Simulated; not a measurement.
# kesterite Cu2ZnSnS4: the defect Cu on the Sn site

Computed with PBE, PAW (plane waves to 420 eV). Set-up: 64-site cell; 2×2×2 shifted k-points; start: the Sn site, with a moment of 1 μB (no other was tried); no spin–orbit coupling; no Hubbard U; the functional nearly closes the host's gap (0.05 eV is left); not converged in cell size.

Neighbours after relaxation, in Å: of the Cu atom: S 2.31, S 2.31, S 2.31, S 2.31.

| charge | moment (μB) | largest move off a lattice site (Å) |
|---|---|---|
| 0 | 1.0 | 0.16 |

All states together cost roughly 60 core-minutes.
